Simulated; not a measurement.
**A computed series for InAs: response to strain**

Base system: InAs in the zinc blende structure (space group F-43m, No. 216).

```xyz
2
Lattice="0.0000 3.0932 3.0932 3.0932 0.0000 3.0932 3.0932 3.0932 0.0000" Properties=species:S:1:pos:R:3 pbc="T T T"
As     4.6397     4.6397     4.6397
In     0.0000     0.0000     0.0000
```

Cartesian axes are those of the cell as printed.

Strains are applied to the cell and any free atomic positions relax; under biaxial strain the out-of-plane vector relaxes too; under stress the whole cell relaxes.

Levels (PAW): PBE (420 eV, no SOC); r2SCAN (500 eV, scalar-relativistic without spin-orbit coupling).

The base cell above is that of PBE; each level relaxes its own structures.

Notes on the quantities. energy relative to the base: free energy F.

```json
[
 {"case": "biaxial strain −0.73 %, plane normal [001], relaxed out of plane", "energy relative to the base, PBE": "+0.7 meV/atom", "energy relative to the base, r2SCAN": "+0.8 meV/atom"},
 {"case": "biaxial strain +2.26 %, plane normal [001], relaxed out of plane", "energy relative to the base, PBE": "+6.1 meV/atom", "energy relative to the base, r2SCAN": "+6.7 meV/atom"},
 {"case": "isotropic strain +1.45 %", "energy relative to the base, PBE": "+8.0 meV/atom", "energy relative to the base, r2SCAN": "+9.0 meV/atom"},
 {"case": "isotropic strain +2.20 %", "energy relative to the base, PBE": "+18 meV/atom", "energy relative to the base, r2SCAN": "(withheld)"},
 {"case": "isotropic strain +3.93 %", "energy relative to the base, PBE": "+54 meV/atom", "energy relative to the base, r2SCAN": "+61 meV/atom"},
 {"case": "isotropic strain +5.24 %", "energy relative to the base, PBE": "+91 meV/atom", "energy relative to the base, r2SCAN": "(withheld)"},
 {"case": "uniaxial strain ε_yy = +1.54 %", "energy relative to the base, PBE": "+1.5 meV/atom", "energy relative to the base, r2SCAN": "+1.7 meV/atom"},
 {"case": "uniaxial strain ε_zz = −5.58 %", "energy relative to the base, PBE": "+21 meV/atom", "energy relative to the base, r2SCAN": "+24 meV/atom"},
 {"case": "tensor shear ε_yz = −3.82 %", "energy relative to the base, PBE": "+18 meV/atom", "energy relative to the base, r2SCAN": "(withheld)"},
 {"case": "strain tensor (xx, yy, zz, yz, xz, xy) = (−1.85, −2.70, +0.20, −0.47, +1.34, −0.47) %", "energy relative to the base, PBE": "+13 meV/atom", "energy relative to the base, r2SCAN": "(withheld)"},
 {"case": "uniaxial stress, 1 GPa compression along z", "energy relative to the base, PBE": "+2.2 meV/atom", "energy relative to the base, r2SCAN": "(withheld)"}
]
```

### Question
Some entries are withheld; estimate them.

### Answer

- isotropic strain +2.20 %, energy relative to the base, r2SCAN: +20 meV/atom
- isotropic strain +5.24 %, energy relative to the base, r2SCAN: +104 meV/atom
- tensor shear ε_yz = −3.82 %, energy relative to the base, r2SCAN: +20 meV/atom
- strain tensor (xx, yy, zz, yz, xz, xy) = (−1.85, −2.70, +0.20, −0.47, +1.34, −0.47) %, energy relative to the base, r2SCAN: +15 meV/atom
- uniaxial stress, 1 GPa compression along z, energy relative to the base, r2SCAN: +1.9 meV/atom

The two levels differ by at most about 13 meV/atom. Near ties aside, they put the cases in the same order.

A case with no gap was solved on a k-mesh chosen for an insulator, which is coarse for it. Stability under load was not tested beyond the relaxation. All final runs are without spin polarisation.
